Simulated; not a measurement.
**Point defects in ZnCu2SnS4**

Consider a 16-atom supercell of ZnCu2SnS4 (space group I-4, No. 82) at its relaxed geometry.

```
CELL_PARAMETERS angstrom
     -5.46847     5.46847     0.00000
      2.73424     2.73424     5.46757
      2.73424     2.73424    -5.46757
ATOMIC_POSITIONS crystal
  Cu 0.00000 0.00000 0.00000
  Cu 0.50000 0.50000 0.50000
  Cu 0.25000 0.50000 0.00000
  Cu 0.75000 0.00000 0.50000
  Zn 0.75000 0.50000 0.00000
  Zn 0.25000 0.00000 0.50000
  Sn 0.00000 0.50000 0.50000
  Sn 0.50000 0.00000 0.00000
  S  0.00397 0.63294 0.89175
  S  0.50397 0.13294 0.39175
  S  0.99603 0.10825 0.36706
  S  0.49603 0.60825 0.86706
  S  0.73766 0.63338 0.37457
  S  0.23766 0.13338 0.87457
  S  0.26234 0.62543 0.36662
  S  0.76234 0.12543 0.86662
```

One neutral defect a cell, atoms relaxed at fixed cell.

The values are results of PBE (PAW; 420 eV plane waves; no SOC), earlier PAW set, not measurements.

```csv
variant,largest displacement of a host atom from its site in the perfect cell,energy gained by relaxation,pressure
perfect supercell,–,–,0.0 GPa
Li interstitial (started 2.37 Å from the nearest host atom),0.23 Å,–,2.7 GPa
"Pb on a S site, symmetric start",0.98 Å,2.32 eV,2.0 GPa
"Cu on a Zn site (antisite), symmetric start",0.06 Å,0.06 eV,-1.1 GPa
"Te on a S site, symmetric start",0.30 Å,0.94 eV,3.5 GPa
"Cu on a S site (antisite), symmetric start",0.49 Å,0.56 eV,0.1 GPa
```

The cell is small, so the values are those of an ordered compound at a high defect concentration; dilute-limit values will differ. A case with no gap was solved on a k-mesh chosen for an insulator, which is coarse for it. Defects with a symmetric start kept the site's symmetry and may sit on a saddle; the others started slightly shaken. All final runs are without spin polarisation.
